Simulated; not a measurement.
Worked example: self-consistent single point of a (101) slab of KZnF3 (cut from a parent of space group no. 221; 15 atoms in the cell) in the unnamed code.

Method: PBE, PAW files (plane waves; the unnamed code).

The change in words: vacuum of 5 angstrom (first run: 10 Å). Reference geometry:
```
CELL_PARAMETERS angstrom
      4.04216     0.00000     0.00000
      0.00000     5.71647     0.00000
      0.00000     0.00000    17.15490
ATOMIC_POSITIONS crystal
  K  0.00000 0.46569 0.37488
  K  0.00000 0.96569 0.54171
  K  0.00000 0.46569 0.70854
  Zn 0.50000 0.96569 0.37488
  Zn 0.50000 0.46569 0.54171
  Zn 0.50000 0.96569 0.70854
  F  0.50000 0.21569 0.29146
  F  0.00000 0.96569 0.37488
  F  0.50000 0.71569 0.29146
  F  0.50000 0.71569 0.45830
  F  0.00000 0.46569 0.54171
  F  0.50000 0.21569 0.45830
  F  0.50000 0.21569 0.62513
  F  0.00000 0.96569 0.70854
  F  0.50000 0.71569 0.62513
```

Reference input (self-consistent single point, DFT, PBE, plane waves, PAW files): basis.ecutwfc = 30.9 Ry; kpoints.mp_grid.grid = 7 5 1; hamiltonian.xc = pbe; hamiltonian.pseudopotentials = {kind: paw} (the program's default PAW files); scf.occupations.method = fermi_dirac; scf.occupations.width = 0.0073 Ry. This run's input differs from it in these lines:

Unnamed-code input:
```diff
@@ -4,19 +4,19 @@
     - [0.000000, 5.716475, 0.000000]
-    - [0.000000, 0.000000, 17.154900]
+    - [0.000000, 0.000000, 12.154897]
   atoms:
-    - { symbol: K, position_ang: [0.000000, 2.662088, 6.430995] }
-    - { symbol: K, position_ang: [0.000000, 5.520326, 9.292998] }
-    - { symbol: K, position_ang: [0.000000, 2.662088, 12.154899] }
-    - { symbol: Zn, position_ang: [2.021079, 5.520326, 6.430995] }
-    - { symbol: Zn, position_ang: [2.021079, 2.662088, 9.292998] }
-    - { symbol: Zn, position_ang: [2.021079, 5.520326, 12.154899] }
-    - { symbol: F, position_ang: [2.021079, 1.232969, 5.000001] }
-    - { symbol: F, position_ang: [0.000000, 5.520326, 6.430995] }
-    - { symbol: F, position_ang: [2.021079, 4.091207, 5.000001] }
-    - { symbol: F, position_ang: [2.021079, 4.091207, 7.862005] }
-    - { symbol: F, position_ang: [0.000000, 2.662088, 9.292998] }
-    - { symbol: F, position_ang: [2.021079, 1.232969, 7.862005] }
-    - { symbol: F, position_ang: [2.021079, 1.232969, 10.724008] }
-    - { symbol: F, position_ang: [0.000000, 5.520326, 12.154899] }
-    - { symbol: F, position_ang: [2.021079, 4.091207, 10.724008] }
+    - { symbol: K, position_ang: [0.000000, 2.662088, 3.930991] }
+    - { symbol: K, position_ang: [0.000000, 5.520326, 6.792995] }
+    - { symbol: K, position_ang: [0.000000, 2.662088, 9.654902] }
+    - { symbol: Zn, position_ang: [2.021079, 5.520326, 3.930991] }
+    - { symbol: Zn, position_ang: [2.021079, 2.662088, 6.792995] }
+    - { symbol: Zn, position_ang: [2.021079, 5.520326, 9.654902] }
+    - { symbol: F, position_ang: [2.021079, 1.232969, 2.499995] }
+    - { symbol: F, position_ang: [0.000000, 5.520326, 3.930991] }
+    - { symbol: F, position_ang: [2.021079, 4.091207, 2.499995] }
+    - { symbol: F, position_ang: [2.021079, 4.091207, 5.361999] }
+    - { symbol: F, position_ang: [0.000000, 2.662088, 6.792995] }
+    - { symbol: F, position_ang: [2.021079, 1.232969, 5.361999] }
+    - { symbol: F, position_ang: [2.021079, 1.232969, 8.224003] }
+    - { symbol: F, position_ang: [0.000000, 5.520326, 9.654902] }
+    - { symbol: F, position_ang: [2.021079, 4.091207, 8.224003] }
 basis:
```

The program printed (abridged):

```
SCF iter   1: F=—  HF=-21873.176716 eV  |F-HF|=—  |Δ(HF+E_count)|=         —  Δρ=1.64e-1  dr2=5.77e1  ethr=3.10e-3  ⟨swp⟩=8.2  Hψ=4510  notcnv=0  defer=45
all-band conjugate gradients solve this SCF's bands
preconditioner: auto → LDOS
SCF iter   2: F=—  HF=-21897.221627 eV  |F-HF|=—  |Δ(HF+E_count)|=    2.40e1  Δρ=4.23e-1  dr2=4.68e2  ethr=3.10e-3  ⟨swp⟩=6.1  Hψ=2882  notcnv=0  defer=98  recentre
   [... lines left out ...]
SCF iter  13: F=—  HF=-21854.219427 eV  |F-HF|=—  |Δ(HF+E_count)|=   3.46e-5  Δρ=5.66e-5  dr2=1.30e-5  ethr=1.91e-7  ⟨swp⟩=2.0  Hψ=1233  notcnv=0  defer=99
SCF iter  14: F=—  HF=-21854.220055 eV  |F-HF|=—  |Δ(HF+E_count)|=   6.28e-4  Δρ=2.81e-5  dr2=1.46e-6  ethr=1.03e-8  ⟨swp⟩=2.0  Hψ=1602  notcnv=0  defer=99
SCF iter  15: F=—  HF=-21854.220055 eV  |F-HF|=—  |Δ(HF+E_count)|=   4.06e-7  Δρ=1.07e-5  dr2=3.72e-7  ethr=1.16e-9  ⟨swp⟩=2.0  Hψ=1255  notcnv=0  defer=99
SCF iter  16: F=-21854.220056 eV  HF=-21854.220056 eV  |F-HF|=4.02e-8  |Δ(HF+E_count)|=   1.59e-7  Δρ=5.65e-6  dr2=9.14e-8  ethr=7.94e-11  ⟨swp⟩=17.2  Hψ=5316  notcnv=0
SCF 1 converged in 16 iterations: F = -21854.220056 eV  dr2 = 9.14e-8
Free energy (F): -21854.220056 eV
Internal energy: -21854.065106 eV  (E = F + TS)
E sigma→0 (E₀):  -21854.142581 eV
Entropy (-TS):   -0.154950 eV (-10.330 meV/atom)
Fermi energy:    2.308820 eV
--- Forces (eV/Å), atoms counted from 1 ---
  atom   1  K      0.00000000     0.00000000    -1.04833800
  atom   2  K      0.00000000     0.00000000    -0.79129906
  atom   3  K      0.00000000     0.00000000    -0.10897896
  atom   4  Zn     0.00000000     0.00000000    -2.45717765
  atom   5  Zn     0.00000000     0.00000000    -1.54997156
  atom   6  Zn     0.00000000     0.00000000    -0.39737656
  atom   7  F      0.00000000    -0.10357188     0.50698160
  atom   8  F      0.00000000     0.00000000     0.73688363
   [... lines left out ...]
  atom  15  F      0.00000000     0.02888241     0.86922898
--- Stress (GPa, compression-positive) ---
        2.835967       0.000000       0.000000
        0.000000       2.885669       0.000000
        0.000000       0.000000      -0.002131
  P = ⅓ Tr σ = 1.9065 GPa (19.065 kbar)
  The stress holds the Pulay correction. Without it, at fixed plane waves, as pw.x and ABINIT print it: P = 1.6448 GPa
```

The run converged in 16 iterations. Against the reference run the free energy goes down by 42.6 meV/atom and the largest force goes from 2.550 to 2.457 eV/Å.

The starting cell comes from a database of computed structures (which also holds hypothetical and non-ambient phases and stackings), without a prior relaxation at this level. The slab is cut from that crystal, and its faces are unrelaxed. Its lattice was rescaled in the plane by a random factor within 2.5 % of one. Spin polarisation is off, though cut faces can carry moments; the slab shows no gap. The two faces of this cut differ, and no dipole correction was used. Forces in this geometry exceed 1 eV/Å.
